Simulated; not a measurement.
Base system: Bi2Se3 in the Bi2Te3 type structure (space group R-3m, No. 166; a = 4.1443 Å, c = 28.4480 Å (hexagonal axes)). Axes: x lies along a and z along c of the hexagonal cell.

The change: strain tensor (xx, yy, zz, yz, xz, xy) = (−1.04, −2.26, −1.52, −0.09, −0.03, +0.69) %, atoms relaxed at fixed cell.

Levels (PAW): PBE-D3(BJ) (420 eV, no spin-orbit coupling); r2SCAN (500 eV, no spin-orbit coupling).

The geometry is relaxed with PBE-D3(BJ).

- PBE-D3(BJ) band gap: 0.07 eV
- PBE-D3(BJ) width of the top valence band: 1.76 eV
- PBE-D3(BJ) gap character: direct at Γ

Problem. Predict the band gap, width of the top valence band and gap character from r2SCAN.

Solution. The band gap grows by 0.26 eV (0.07 eV → 0.33 eV); the width of the top valence band grows by 0.04 eV (1.76 eV → 1.80 eV); the gap character stays direct at Γ.

Single points use the geometry relaxed with PBE-D3(BJ). Spin-orbit coupling, missing from the scalar runs, can matter with Bi. Stability against distortions was not tested. The zero or small gap of Bi2Se3 can change with the level of theory. k-point labels follow each cell's own Brillouin zone.
